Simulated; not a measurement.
A run: LaAlO3 with a change (tensor shear ε_xz = −1.39 %); r2SCAN, PAW, 500 eV (spin-orbit coupling left out).

Input:

Input:
```yaml
crystal:
  lattice:
    - [2.6232976631, 1.5496311856, 4.3326402886]
    - [-2.7447822298, 1.5496311856, 4.4072565992]
    - [-0.0607422834, -3.0992623712, 4.3699484439]
  atoms:
    - { symbol: La, position: [0.25, 0.25, 0.25] }
    - { symbol: La, position: [0.75, 0.75, 0.75] }
    - { symbol: Al, position: [0, 0, 0] }
    - { symbol: Al, position: [0.5, 0.5, 0.5] }
    - { symbol: O, position: [0.7796287782, 0.7203712218, 0.25] }
    - { symbol: O, position: [0.25, 0.7796287782, 0.7203712218] }
    - { symbol: O, position: [0.7203712218, 0.25, 0.7796287782] }
    - { symbol: O, position: [0.2203712218, 0.2796287782, 0.75] }
    - { symbol: O, position: [0.75, 0.2203712218, 0.2796287782] }
    - { symbol: O, position: [0.2796287782, 0.75, 0.2203712218] }
basis: { ecutwfc: 500, ecutrho_ratio: 4, xc_grid: 4, fft_grid_basis: typed }
kpoints: { mp_grid: { grid: [8, 8, 8] } }
hamiltonian:
  xc: r2scan
  dispersion: none
  pseudopotentials: { kind: paw }
scf: { occupations: { method: fermi_dirac, width: 0.05 }, convergence: { dr2_threshold: 0.000000001 } }
relax: { f_tol: 0.005, max_steps: 50 }
output: { forces: true, stress: true }
checkpoint: { write: state.ck, write_every: 1000 }
```

Output (explanatory and most iteration lines left out):

```
Relaxation: its limit of steps is 50 (relax.max_steps)
Pseudopotential: La, paw, valence charge 11
Pseudopotential: Al, paw, valence charge 3
Pseudopotential: O, paw, valence charge 6
Crystal: 10 atoms, lattice volume = 109.034 Å³
Basis set: ecut = 500 eV, 2743 PW (Γ), exchange–correlation on 160×160×160 points (64 copies of the dense FFT grid, shifted against one another)
Bands: 42, of which v1, the nominal top of the filled ones, is band 32 counted from 1 (31 counted from 0)
Symmetry: 2 space group operations
Space group: P-1 (ITA 2), of the structure as read, at distance tolerance 4.8e-5 Å
k-points: 260 of 512
Functional: x = r2scan, c = r2scan; τ floored in thin density (d = 2e-4 eV/Å³)
SCF iter   1: F=—  HF=-17041.743390 eV  |F-HF|=—  |Δ(HF+E_count)|=         —  Δρ=1.28e-2  dr2=2.34e-1  dr2_τ=5.32e-1  ethr=1.77e-3  ⟨swp⟩=4.4  Hψ=43130  notcnv=0
SCF iter   2: F=—  HF=-17042.219829 eV  |F-HF|=—  |Δ(HF+E_count)|=   4.76e-1  Δρ=6.38e-3  dr2=3.84e-2  dr2_τ=4.09e-3  ethr=3.65e-4  ⟨swp⟩=3.0  Hψ=23079  notcnv=0  defer=1186
SCF 1 converged in 9 iterations: F = -17042.212197 eV  dr2 = 4.74e-10
relax step   1: F+E_penalty+E_count = -17042.21219670 eV  Δ(F+E_penalty+E_count) = +0.000e0 eV  max|allowed force component| = 1.576e-2 eV/Å  Δτ_max = 0.0000 Å  (9 SCF iters, accepted)
Crystal: 10 atoms, lattice volume = 109.034 Å³
SCF iter   1: F=—  HF=-17042.212059 eV  |F-HF|=—  |Δ(HF+E_count)|=         —  Δρ=3.54e-4  dr2=2.14e-4  dr2_τ=1.12e-3  ethr=3.81e-7  ⟨swp⟩=2.0  Hψ=32224  notcnv=0  defer=1107
SCF iter   2: F=—  HF=-17042.212209 eV  |F-HF|=—  |Δ(HF+E_count)|=   1.49e-4  Δρ=1.82e-4  dr2=5.49e-5  dr2_τ=1.89e-6  ethr=3.34e-7  ⟨swp⟩=2.0  Hψ=17511  notcnv=0  defer=1107
SCF 2 converged in 6 iterations: F = -17042.212197 eV  dr2 = 7.11e-10
relax step   2: F+E_penalty+E_count = -17042.21219660 eV  Δ(F+E_penalty+E_count) = +9.398e-8 eV  max|allowed force component| = 3.259e-2 eV/Å  Δτ_max = 0.0038 Å  (6 SCF iters, rejected (line search))
Crystal: 10 atoms, lattice volume = 109.034 Å³
SCF iter   1: F=—  HF=-17042.212231 eV  |F-HF|=—  |Δ(HF+E_count)|=         —  Δρ=2.06e-4  dr2=8.51e-5  dr2_τ=1.99e-4  ethr=1.03e-6  ⟨swp⟩=2.0  Hψ=21694  notcnv=0  defer=1103
SCF iter   2: F=—  HF=-17042.212298 eV  |F-HF|=—  |Δ(HF+E_count)|=   6.69e-5  Δρ=9.91e-5  dr2=1.94e-5  dr2_τ=6.09e-7  ethr=1.33e-7  ⟨swp⟩=2.1  Hψ=20387  notcnv=0  defer=1103
SCF 3 converged in 6 iterations: F = -17042.212293 eV  dr2 = 1.97e-10
relax step   3: F+E_penalty+E_count = -17042.21229310 eV  Δ(F+E_penalty+E_count) = -9.640e-5 eV  max|allowed force component| = 9.736e-3 eV/Å  Δτ_max = 0.0019 Å  (6 SCF iters, accepted)
Crystal: 10 atoms, lattice volume = 109.034 Å³
SCF iter   1: F=—  HF=-17042.214276 eV  |F-HF|=—  |Δ(HF+E_count)|=         —  Δρ=6.38e-3  dr2=2.84e-2  dr2_τ=8.56e-1  ethr=1.60e-3  ⟨swp⟩=3.8  Hψ=25059  notcnv=0  defer=1125
SCF iter   2: F=—  HF=-17042.214461 eV  |F-HF|=—  |Δ(HF+E_count)|=   1.85e-4  Δρ=3.52e-3  dr2=1.10e-2  dr2_τ=7.71e-4  ethr=4.43e-5  ⟨swp⟩=2.0  Hψ=22281  notcnv=0  defer=1123
SCF 4 converged in 10 iterations: F = -17042.214934 eV  dr2 = 3.24e-11
relax step   4: F+E_penalty+E_count = -17042.21493389 eV  Δ(F+E_penalty+E_count) = -2.641e-3 eV  max|allowed force component| = 6.182e-3 eV/Å  Δτ_max = 0.0638 Å  (10 SCF iters, accepted)
Crystal: 10 atoms, lattice volume = 109.034 Å³
SCF iter   1: F=—  HF=-17042.035442 eV  |F-HF|=—  |Δ(HF+E_count)|=         —  Δρ=1.54e-2  dr2=1.88e-1  dr2_τ=4.42e0  ethr=2.33e-3  ⟨swp⟩=4.6  Hψ=33655  notcnv=0  defer=153
SCF iter   2: F=—  HF=-17042.184239 eV  |F-HF|=—  |Δ(HF+E_count)|=   1.49e-1  Δρ=7.77e-3  dr2=5.17e-2  dr2_τ=4.74e-3  ethr=2.94e-4  ⟨swp⟩=2.0  Hψ=22281  notcnv=0  defer=1120
SCF 5 converged in 10 iterations: F = -17042.189851 eV  dr2 = 6.15e-11
relax step   5: F+E_penalty+E_count = -17042.18985067 eV  Δ(F+E_penalty+E_count) = +2.508e-2 eV  max|allowed force component| = 1.402e-1 eV/Å  Δτ_max = 0.1463 Å  (10 SCF iters, rejected (line search))
[...]
SCF iter   2: F=-17042.219867 eV  HF=-17042.219867 eV  |F-HF|=3.64e-12  |Δ(HF+E_count)|=  1.13e-10  Δρ=1.85e-7  dr2=3.03e-11  dr2_τ=1.56e-11  ethr=1.00e-12  ⟨swp⟩=4.5  Hψ=33795  notcnv=0
SCF 15 converged in 2 iterations: F = -17042.219867 eV  dr2 = 3.03e-11
SCF converged after 2 iterations
Free energy (F): -17042.219867 eV
Internal energy: -17042.219867 eV  (E = F + TS)
E sigma→0 (E₀):  -17042.219867 eV
Fermi energy:    13.216747 eV
--- Forces (eV/Å), atoms counted from 1 ---
  atom   1  La     0.00024808    -0.00000080     0.00029522
  atom   2  La    -0.00024808     0.00000080    -0.00029522
  atom   3  Al     0.00000000     0.00000000     0.00000000
  atom   4  Al     0.00000000     0.00000000     0.00000000
  atom   5  O     -0.00035975     0.00002209     0.00029327
  atom   6  O     -0.00043358    -0.00011150    -0.00055535
  atom   7  O     -0.00030362    -0.00023424     0.00027199
  atom   8  O      0.00035975    -0.00002209    -0.00029327
  atom   9  O      0.00043358     0.00011150     0.00055535
  atom  10  O      0.00030362     0.00023424    -0.00027199
--- Stress (GPa, compression-positive) ---
       -0.224380       0.699909       2.920838
        0.699909      -0.471550       0.005606
        2.920838       0.005605       1.128975
  P = ⅓ Tr σ = 0.1443 GPa (1.443 kbar)
--- Relaxed structure (14 steps of the walk, 11 accepted, 0 SCFs on fresh bases) ---
  atoms:
    - { symbol: La, position: [0.24977223156709666, 0.2500624350026694, 0.24963663790997753] }
    - { symbol: La, position: [0.7502277684329032, 0.7499375649973303, 0.7503633620900223] }
    - { symbol: Al, position: [-3.500649778810613e-19, 3.402967241381501e-19, -1.5181099459178985e-19] }
    - { symbol: Al, position: [0.5, 0.5, 0.5] }
    - { symbol: O, position: [0.7700835589369093, 0.7298328209459217, 0.27672334424490885] }
    - { symbol: O, position: [0.2605751282989262, 0.7322494205119163, 0.7677041843361487] }
    - { symbol: O, position: [0.7406373939234402, 0.21264679182384955, 0.7594449215409342] }
    - { symbol: O, position: [0.22991644106309064, 0.2701671790540783, 0.7232766557550911] }
    - { symbol: O, position: [0.7394248717010737, 0.2677505794880838, 0.23229581566385127] }
    - { symbol: O, position: [0.25936260607655987, 0.7873532081761504, 0.24055507845906585] }
```

The cells carry an imposed strain or load. Whether these cells are dynamically stable was not tested. The cell was made from LaAlO₃ (space group R-3c, No. 167) by this change: tensor shear ε_xz = −1.39 %.
